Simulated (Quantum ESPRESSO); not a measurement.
Quantum ESPRESSO run on SrLaMg14 (P-6m2, 16 atoms in the cell): self-consistent single point

Computed with PBEsol, GBRV 1.5 ultrasoft (PBESOL) pseudopotentials (plane waves; Quantum ESPRESSO 7.5).

The input file:

```fortran
&CONTROL
    calculation = 'scf',
    prefix = 'pwscf',
    outdir = './tmp',
    pseudo_dir = './',
    tprnfor = .true.,
    tstress = .true.,
/
&SYSTEM
    ibrav = 4,
    A = 6.87612181,
    C = 10.50937600,
    nat = 16,
    ntyp = 3,
    ecutwfc = 40,
    ecutrho = 200,
    occupations = 'smearing',
    smearing = 'marzari-vanderbilt',
    degauss = 0.0099958,
/
&ELECTRONS
    conv_thr = 1.0d-9,
    mixing_beta = 0.7,
/
ATOMIC_SPECIES
Sr    87.6200  sr_pbesol_v1.uspp.F.UPF
La   138.9055  la_pbesol_v1.uspp.F.UPF
Mg    24.3050  mg_pbesol_v1.4.uspp.F.UPF
ATOMIC_POSITIONS {crystal}
Sr    0.00000000    0.00000000    0.50000000
La    0.00000000    0.00000000    0.00000000
Mg    0.00762000    0.50381000    0.00000000
Mg    0.49619000    0.99238000    0.00000000
Mg    0.49619000    0.50381000    0.00000000
Mg    0.00765000    0.50382500    0.50000000
Mg    0.49617500    0.99235000    0.50000000
Mg    0.49617500    0.50382500    0.50000000
Mg    0.17520000    0.82480000    0.24777000
Mg    0.64960000    0.82480000    0.75223000
Mg    0.17520000    0.35040000    0.24777000
Mg    0.17520000    0.82480000    0.75223000
Mg    0.64960000    0.82480000    0.24777000
Mg    0.17520000    0.35040000    0.75223000
Mg    0.66666667    0.33333333    0.24899000
Mg    0.66666667    0.33333333    0.75101000
K_POINTS {automatic}
6 6 3  0 0 0
```

Log, with long lists cut:

```
     G-vector sticks info
     --------------------
     sticks:   dense  smooth     PW     G-vecs:    dense   smooth      PW
     Sum        2335    1879    511               138779    99229   14485

     bravais-lattice index     =            4
     lattice parameter (alat)  =      12.9940  a.u.
     unit-cell volume          =    2903.9644 (a.u.)^3
     number of atoms/cell      =           16
     number of atomic types    =            3
     number of electrons       =       161.00
     number of Kohn-Sham states=           97
     kinetic-energy cutoff     =      40.0000  Ry
     charge density cutoff     =     200.0000  Ry
     scf convergence threshold =      1.0E-09
     mixing beta               =       0.7000
     number of iterations used =            8  plain     mixing
     Exchange-correlation= SLA  PW   PSX  PSC
                           (   1   4  10   8   0   0   0)

     crystal axes: (cart. coord. in units of alat)
               a(1) = (   1.000000   0.000000   0.000000 )
               a(2) = (  -0.500000   0.866025   0.000000 )
               a(3) = (   0.000000   0.000000   1.528387 )

     reciprocal axes: (cart. coord. in units 2 pi/alat)
               b(1) = (  1.000000  0.577350 -0.000000 )
               b(2) = (  0.000000  1.154701  0.000000 )
               b(3) = (  0.000000 -0.000000  0.654284 )

     ./sr_pbesol_v1.uspp.F.UPF
     Pseudo is Ultrasoft + core correction, Zval = 10.0
     Using radial grid of  883 points,  6 beta functions with:
     Q(r) pseudized with  6 coefficients,  rinner =    1.400   1.400   1.400
                                                       1.400   1.400

     ./la_pbesol_v1.uspp.F.UPF
     Pseudo is Ultrasoft + core correction, Zval = 11.0
     Using radial grid of  995 points,  8 beta functions with:
     Q(r) pseudized with  8 coefficients,  rinner =    1.700   1.700   1.700
   [... lines left out ...]
        k(    3) = (   0.0000000   0.1924501   0.0000000), wk =   0.1111111
        k(    4) = (   0.0000000   0.1924501   0.2180948), wk =   0.2222222
        k(    5) = (   0.0000000   0.3849002   0.0000000), wk =   0.1111111
        k(    6) = (   0.0000000   0.3849002   0.2180948), wk =   0.2222222
        k(    7) = (   0.0000000  -0.5773503   0.0000000), wk =   0.0555556
        k(    8) = (   0.0000000  -0.5773503   0.2180948), wk =   0.1111111
        k(    9) = (   0.1666667   0.2886751   0.0000000), wk =   0.1111111
        k(   10) = (   0.1666667   0.2886751   0.2180948), wk =   0.2222222
        k(   11) = (   0.1666667   0.4811252   0.0000000), wk =   0.2222222
        k(   12) = (   0.1666667   0.4811252   0.2180948), wk =   0.4444444
        k(   13) = (   0.3333333   0.5773503   0.0000000), wk =   0.0370370
        k(   14) = (   0.3333333   0.5773503   0.2180948), wk =   0.0740741

     Dense  grid:   138779 G-vectors     FFT dimensions: (  60,  60,  90)

     Smooth grid:    99229 G-vectors     FFT dimensions: (  54,  54,  80)

     Initial potential from superposition of free atoms

     starting charge     156.7367, renormalised to     161.0000

     negative rho (up, down):  1.428E-01 0.000E+00
     Self-consistent Calculation

     iteration #  1     ecut=    40.00 Ry     beta= 0.70
     Davidson diagonalization with overlap
     ethr =  1.00E-02,  avg # of iterations =  6.2

     negative rho (up, down):  1.048E-01 0.000E+00

     total energy              =   -1922.20629361 Ry
     estimated scf accuracy    <       3.31781876 Ry

     iteration #  2     ecut=    40.00 Ry     beta= 0.70
     Davidson diagonalization with overlap
     ethr =  2.06E-03,  avg # of iterations =  7.6

     negative rho (up, down):  1.080E-01 0.000E+00

     total energy              =   -1920.29731056 Ry
     estimated scf accuracy    <      29.86752589 Ry

     iteration #  3     ecut=    40.00 Ry     beta= 0.70
     Davidson diagonalization with overlap
     ethr =  2.06E-03,  avg # of iterations =  5.8

     negative rho (up, down):  1.156E-01 0.000E+00

     total energy              =   -1923.22799429 Ry
     estimated scf accuracy    <       4.67919495 Ry

   [... 9 blocks of this kind left out ...]

     iteration # 13     ecut=    40.00 Ry     beta= 0.70
     Davidson diagonalization with overlap
     ethr =  3.65E-12,  avg # of iterations =  4.6

     negative rho (up, down):  1.249E-01 0.000E+00

     total energy              =   -1923.83889408 Ry
     estimated scf accuracy    <       0.00000004 Ry

     iteration # 14     ecut=    40.00 Ry     beta= 0.70
     Davidson diagonalization with overlap
     ethr =  3.65E-12,  avg # of iterations =  3.7

     negative rho (up, down):  1.249E-01 0.000E+00
     End of self-consistent calculation

          k = 0.0000 0.0000 0.0000 ( 12297 PWs)   bands (ev):

   -70.7095 -70.7095 -70.3353 -70.3349 -70.3349 -70.2931 -70.2931 -70.2924
   -70.2924 -70.2924 -70.2924 -70.1974 -70.1969 -70.1969 -37.6642 -37.6642
   -37.6641 -37.6641 -37.6627 -37.6627 -37.3014 -37.2999 -37.2999 -37.2954
   -37.2922 -37.2922 -37.2904 -37.2892 -37.2892 -37.2640 -37.2639 -37.2570
   -37.2570 -37.2569 -37.2569 -37.2516 -37.2516 -37.2512 -37.2512 -37.2495
   -37.2489 -37.2488 -37.2488 -37.2469 -37.2469 -37.2468 -37.2468 -37.1688
   -37.1612 -37.1612 -37.1579 -37.1572 -37.1572 -37.1490 -37.1490 -37.1462
   -30.0879 -27.4423 -12.2172 -12.1936 -12.1936 -11.1719 -11.1231 -11.1231
    -0.7109   0.6309   0.7683   2.8804   2.8804   3.2178   3.5430   4.0180
     4.0180   4.0873   4.0873   4.0965   4.0965   4.2819   4.2819   4.4017
     4.5152   4.6171   5.0912   5.3726   5.6055   5.6055   6.3382   6.3382
     7.0041   7.1915   7.1915   7.2214   7.2214   7.2431   7.4004   7.4112
     7.4453

          k = 0.0000 0.0000 0.2181 ( 12454 PWs)   bands (ev):

   -70.7095 -70.7095 -70.3353 -70.3349 -70.3349 -70.2931 -70.2931 -70.2924
   -70.2924 -70.2924 -70.2924 -70.1974 -70.1969 -70.1969 -37.6642 -37.6642
   -37.6641 -37.6641 -37.6627 -37.6627 -37.3014 -37.2999 -37.2999 -37.2954
   -37.2922 -37.2922 -37.2904 -37.2892 -37.2892 -37.2640 -37.2639 -37.2570
   -37.2570 -37.2568 -37.2568 -37.2515 -37.2515 -37.2512 -37.2512 -37.2496
   -37.2489 -37.2488 -37.2487 -37.2469 -37.2469 -37.2468 -37.2468 -37.1688
   -37.1612 -37.1612 -37.1579 -37.1572 -37.1572 -37.1490 -37.1490 -37.1462
   -30.0879 -27.4423 -12.2171 -12.1936 -12.1936 -11.1720 -11.1232 -11.1232
    -0.5495  -0.0726   1.7323   2.9355   3.0169   3.0169   3.3618   3.4616
     3.4616   3.7917   3.9626   3.9626   4.1882   4.2265   4.2265   4.7477
     5.0902   5.0902   5.5662   5.6355   5.6355   6.1131   6.1131   6.3542
     6.4326   6.4326   6.8197   7.2606   7.2608   7.3455   7.4163   7.4167
     7.4762

   [... 12 blocks of this kind left out ...]

     the Fermi energy is     5.4138 ev

!    total energy              =   -1923.83889409 Ry
   [... lines left out ...]
     atom    5 type  3   force =    -0.00189850    0.00109610    0.00000000
     atom    6 type  3   force =     0.00182238    0.00105215    0.00000000
     atom    7 type  3   force =     0.00000000   -0.00210430    0.00000000
     atom    8 type  3   force =    -0.00182238    0.00105215   -0.00000000
     atom    9 type  3   force =    -0.00002405    0.00001389   -0.00138226
     atom   10 type  3   force =     0.00002405    0.00001389    0.00138226
     atom   11 type  3   force =    -0.00000000   -0.00002778   -0.00138226
     atom   12 type  3   force =    -0.00002405    0.00001389    0.00138226
     atom   13 type  3   force =     0.00002405    0.00001389   -0.00138226
     atom   14 type  3   force =     0.00000000   -0.00002778    0.00138226
     atom   15 type  3   force =    -0.00000000    0.00000000   -0.00036925
     atom   16 type  3   force =     0.00000000    0.00000000    0.00036925

     Total force =     0.006280     Total SCF correction =     0.000022

     negative rho (up, down):  1.249E-01 0.000E+00
          total   stress  (Ry/bohr**3)                   (kbar)     P=      -16.33
  -0.00011852   0.00000000   0.00000000          -17.44        0.00        0.00
   0.00000000  -0.00011852   0.00000000            0.00      -17.44        0.00
   0.00000000   0.00000000  -0.00009593            0.00        0.00      -14.11

   JOB DONE.
```

The run converged in 14 iterations.

The starting cell comes from a database of computed structures (which also holds hypothetical and non-ambient phases and stackings), without a prior relaxation at this level. Its lattice was rescaled by a random factor within 2.5 % of one.

Cost on one core of a shared machine: roughly 10 min.
